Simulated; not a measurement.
# What biaxial strain +1.25 %, plane normal [111], relaxed out of plane does to LiCl

Base system: LiCl in the rock salt structure (space group Fm-3m, No. 225; a = 5.064 Å). Axes: x, y, z lie along the cube axes.

The change: tensile biaxial strain of 1.25 % in the plane normal to [111], as in epitaxy on a mismatched substrate; the out-of-plane cell vector and the atoms relax.

Computed with plane-wave PAW DFT at the PBEsol level (unnamed code 420 eV), spin-orbit coupling left out. k-mesh 11×11×11 (Γ-centred); smearing 0.05 eV (Fermi–Dirac).

The volume per atom increases by 0.301 Å³ to 16.54 Å³ and the shortest interatomic distance increases by 0.016 Å to 2.548 Å. The energy goes up by 1.2 meV/atom and the pressure (mean of the normal stresses, compression positive) goes from zero to -0.61 GPa. The band gap decreases by 0.184 eV to 6.16 eV and the gap character stays direct at Γ. The electron mass stays 0.46 mₑ (at Γ) and the valence-band top at Γ (three highest levels, from the VBM) comes out as 0.00, -0.11, -0.11 eV. The valley order (the lowest conduction-band minima on the path, energy above the VBM, named in the base's zone) goes from Γ 6.35 eV; L along ⟨111⟩ 6.58 eV; X along ⟨100⟩ 7.78 eV to Γ 6.16 eV; L along [111] 6.39 eV; L along [1-11] 6.51 eV; X along [001] 7.65 eV and the out-of-plane strain is -0.65 %. The ratio −ε⊥/ε∥ comes out as 0.52 and the mean in-plane stress (compression positive) amounts to -0.9 GPa.

Cost of the whole job for the changed cell (relaxation, final SCF and bands): around 8 core-seconds (rough).

Masses are band curvatures over ±0.01 Å⁻¹ around the edge. Whether these cells are dynamically stable was not tested. Labels are those of the standard path for the cell's own space group.
